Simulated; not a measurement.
Worked sum: adsorption energy of one water molecule in an acid chabazite-type zeolite, AlSi11H3O25 (P1)

We look at the energy of adsorbing one water molecule in the pores of an acid zeolite. AlSi11H3O25 (P1) is the framework with the molecule in it, cell A the same framework without it. Reaction: cell A + H2O (gas) → AlSi11H3O25 (P1). A negative value means that the right-hand side lies lower.

A: a supercell of 40 sites of AlSi11H3O25 (P1) with one empty O site amid 2 H; two empty H sites amid 1 O; the closest two of these centres are 1.0 Å apart, the farthest 1.6 Å, so together they are one whole water molecule taken out, not broken framework bonds; the host is a structure built by hand that this text hasn't matched to a measured one; spin state with PBE: run without spin.

Setting: static, neutral cells (PAW) whose structures rest at the PBE+D3(BJ) level. The program runs with its PAW set soft_1. Other levels take these structures. The lattices are those relaxed with PBE+D3(BJ), so at other levels the solids can be strained, which adds to the spread. Larger cells are relaxed from a start prepared with the learned potential CHGNet, on a coarser mesh till forces fall under 0.03 eV/Å, which some starts already meet. Space groups of crystals are read within 0.01 Å.

Total energies of the cells in eV, at zero smearing width. They compare only within one column; the weights balance every element.

| cell | atoms | weight | r2SCAN+D4 | LDA |
|---|---|---|---|---|
| A: AlSi11H3O25:2 V_H + V_O | 37 | −1 | -21279.01774 | -20591.20152 |
| AlSi11H3O25 (P1) | 40 | +1 | -21880.26639 | -21178.51284 |
| H2O (gas) | 3 | −1 | -600.37064 | -586.16383 |

r2SCAN+D4: − (-21279.01774) + (-21880.26639) − (-600.37064) = -0.878 eV.

LDA: − (-20591.20152) + (-21178.51284) − (-586.16383) = -1.147 eV.

What follows from the r2SCAN+D4 value: Per mole of the reaction as written, -0.878 eV × 96.485 = -84.7 kJ.
